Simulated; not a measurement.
# Ir: response to strain

Take Ir in the fcc (Cu type) structure (space group Fm-3m, No. 225; relaxed with 0.1 eV smearing) as the base.

```xyz
1
Lattice="0.0000 1.9225 1.9225 1.9225 0.0000 1.9225 1.9225 1.9225 0.0000" Properties=species:S:1:pos:R:3 pbc="T T T"
Ir     0.0000     0.0000     0.0000
```

Cartesian axes are those of the cell as printed.

Strains are applied to the cell and any free atomic positions relax.

Method: r2SCAN, PAW, 500 eV (spin-orbit coupling left out).

Candidates:
(a) uniaxial strain ε_zz = −2.00 %
(b) uniaxial strain ε_zz = −0.50 %
(c) uniaxial strain ε_zz = −1.00 %
(d) uniaxial strain ε_zz = −1.50 %

Notes on the quantities. energy relative to the base: free energy F.

Order them by energy relative to the base, highest first.

(a) uniaxial strain ε_zz = −2.00 % (+12 meV/atom), (d) uniaxial strain ε_zz = −1.50 % (+6.5 meV/atom), (c) uniaxial strain ε_zz = −1.00 % (+2.9 meV/atom), (b) uniaxial strain ε_zz = −0.50 % (+0.7 meV/atom)

Stability against distortions was not tested. The final runs are not spin-polarised.
